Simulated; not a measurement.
# Effect of uniaxial strain ε_zz = −1.50 % on BP

Start from BP in the zinc blende structure (space group F-43m, No. 216; a = 4.5484 Å). Axes: x, y, z lie along the cube axes.

It is then changed as follows: the cell is compressed by 1.50 % along z with no lateral relaxation; the atoms relax in the strained cell.

Level of theory: PBE, PAW, cutoff 420 eV, no spin-orbit coupling. Γ-centred 12×12×12 mesh, Fermi–Dirac width 0.05 eV.

| quantity | base | changed | shift |
|---|---|---|---|
| volume per atom | 11.76 Å³ | 11.59 Å³ | -0.176 Å³ |
| shortest interatomic distance | 1.969 Å | 1.960 Å | -0.0098 Å |
| energy relative to the base (free energy F) | 0 meV/atom | +2.8 meV/atom | +2.8 meV/atom |
| pressure (mean of the normal stresses, compression positive) | 0.01 GPa | 2.52 GPa | +2.516 GPa |
| band gap | 1.25 eV | 1.00 eV | -0.25 eV |
| gap character | – | indirect, Γ → k = (0.417, 0.417, 0) in the run's primitive reciprocal basis | – |
| electron mass | 1.3 mₑ along k, 0.23 mₑ across (off the special points) | 1.2 mₑ along k, 0.23 mₑ across (off the special points) | – |
| hole mass | – | 0.35 mₑ along z, 0.24 mₑ across (at Γ) | – |
| valence-band top at Γ (three highest levels, from the VBM) | 0.00, 0.00, 0.00 eV | 0.00, -0.15, -0.15 eV | – |
| stress (xx, yy, zz, yz, xz, xy; compression positive) | – | (1.19, 1.19, 5.18, 0.00, 0.00, 0.00) GPa | – |

Effective masses come from finite differences of ±0.01 Å⁻¹. Along k means along the line from Γ to the band edge. No phonon test of stability was made. k-point labels follow each cell's own Brillouin zone.
